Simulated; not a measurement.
System: antifluorite K2Se. Method: r²SCAN (PAW).

Settings: plane-wave cutoff 560 eV, 8×8×8 k mesh, Fermi–Dirac smearing 0.01 eV, scalar-relativistic PAW data made under PBE.

Cell (relaxed at this level):

```
CELL_PARAMETERS angstrom
      0.00000     3.84094     3.84094
      3.84094     0.00000     3.84094
      3.84094     3.84094     0.00000
ATOMIC_POSITIONS crystal
  K  0.25000 0.25000 0.25000
  K  0.75000 0.75000 0.75000
  Se 0.00000 0.00000 0.00000
```

Estimate the band gap and bulk modulus that the calculation returns.


band gap: 2.54 eV (on the SCF k mesh)
bulk modulus: 17.6 GPa

Note: the bulk modulus is −V dP/dV from two relaxed cells at ±2 % in volume.

Spin–orbit coupling is not included.

It cost very roughly 30 core-seconds of CPU time.

The program is a first-principles code.
